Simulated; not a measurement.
PtS2: pressure 75 GPa

Base system: PtS2 in the CdI2 type structure (space group P-3m1, No. 164; a = 3.5836 Å, c = 4.6564 Å; layered, stacked along the Cartesian z axis).

One thing is altered: cell and atoms relaxed at a pressure of 75 GPa.

All numbers come from PBE-D3(BJ) (plane waves to 420 eV, PAW, no SOC). Γ-centred 15×15×10 mesh, Fermi–Dirac width 0.05 eV.

The volume per atom shrinks by 5.43 Å³ (17.26 Å³ → 11.83 Å³) and the density grows by 3.814 g/cm³, from 8.31 g/cm³ to 12.13 g/cm³. The lattice parameter a decreases by 0.2674 Å (3.584 Å → 3.316 Å) and the c/a ratio falls by 0.175 to 1.124. The shortest interatomic distance drops by 0.150 Å, from 2.395 Å to 2.245 Å and the enthalpy H = E + PV relative to the base's energy amounts to +6.34 eV/atom. The band gap remains zero.

Final structure:

```
CELL_PARAMETERS angstrom
      3.31624     0.00000     0.00000
     -1.65812     2.87195     0.00000
      0.00000     0.00000     3.72719
ATOMIC_POSITIONS crystal
  Pt 0.00000 0.00000 0.00000
  S  0.66667 0.33333 0.31450
  S  0.33333 0.66667 0.68550
```

Spin-orbit coupling, missing from the scalar runs, can matter with Pt. Load acts through the strain it causes; cell and atoms are relaxed under it. No phonon test of stability was made. No other phases were tried under pressure. The final runs are not spin-polarised. A zero or small gap of PtS2 can be the functional's error rather than a property of the material.

The program is an electronic-structure code.
